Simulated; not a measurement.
**Rh: point defects**

Base system: an 8-atom supercell of Rh in the fcc (Cu type) structure (space group Fm-3m, No. 225) at its relaxed geometry.

```xyz
8
Lattice="0.0000 3.8303 3.8303 3.8303 0.0000 3.8303 3.8303 3.8303 0.0000" Properties=species:S:1:pos:R:3 pbc="T T T"
Rh     0.0000     0.0000     0.0000
Rh     1.9151     1.9151     0.0000
Rh     1.9151     0.0000     1.9151
Rh     3.8303     1.9151     1.9151
Rh     0.0000     1.9151     1.9151
Rh     1.9151     3.8303     1.9151
Rh     1.9151     1.9151     3.8303
Rh     3.8303     3.8303     3.8303
```

One neutral defect a cell, atoms relaxed at fixed cell.

The values are results of Kohn–Sham DFT with the PBE functional, run with PAW and 420 eV plane waves, spin-orbit coupling left out, earlier PAW set, not measurements.

```csv
case,largest displacement of a host atom from its site in the perfect cell,pressure
perfect supercell,–,0.1 GPa
"Li interstitial (started 1.92 Å from the nearest host atom), symmetric start",0.12 Å,25.6 GPa
Rh interstitial (started 1.63 Å from the nearest host atom),0.49 Å,87.9 GPa
"Rh interstitial (started 1.92 Å from the nearest host atom), symmetric start",0.24 Å,87.8 GPa
Ge on a Rh site,0.00 Å,0.8 GPa
"Rh vacancy, symmetric start",0.00 Å,-8.7 GPa
```

In so small a cell the defect repeats every few ångströms: this is an ordered compound, not a dilute defect. Defects with a symmetric start kept the site's symmetry and may sit on a saddle; the others started slightly shaken. All final runs are without spin polarisation. An odd electron count without spin: LiRh8 and Rh7Ge. Rh lies near a magnetic instability that expansion can trigger; it was not tested.
